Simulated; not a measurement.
Sb on the Si site (Sb_Si) in alpha quartz (start: the Si site; 72-site cell, 2×2×2 Γ-centred sampling). All values below come from PBE, PAW (plane waves to 420 eV). Total energies of the localised charge states, counted from that of charge +1, and their image corrections (point charge with alignment); the host's valence-band maximum lies at 1.990 eV on the cells' energy zero and its gap is 5.68 eV.

```json
[
 {"charge": "+1", "moment (μB)": "not spin-polarised", "E − E(first) (eV)": "0.000", "correction (eV)": "0.643"},
 {"charge": "0", "moment (μB)": "1.0", "E − E(first) (eV)": "4.800", "correction (eV)": "0.000"},
 {"charge": "−1", "moment (μB)": "not spin-polarised", "E − E(first) (eV)": "9.499", "correction (eV)": "0.151"}
]
```

**Question.** Derive the transition levels above the valence-band maximum and say which of them are thermodynamic.

**Answer.** A level is the Fermi energy at which two charges have equal formation energy: ε(q/q′) = [E(q′) + corr(q′) − E(q) − corr(q)] / (q − q′) − E_VBM.
ε(+1/0) = [(4.800 + 0.000) − (0.000 + 0.643)] / 1 − 1.990 = 2.17 eV
ε(0/−1) = [(9.499 + 0.151) − (4.800 + 0.000)] / 1 − 1.990 = 2.86 eV
Thermodynamic levels at least 0.1 eV inside the gap: (+1/0) at 2.17 eV; (0/−1) at 2.86 eV. They hold to tenths of an eV in this cell. Only the charges listed were compared. Flagged in the runs: a host whose relaxation on this sampling wasn't shown to rest, a strain field that reaches the edge of the cell.
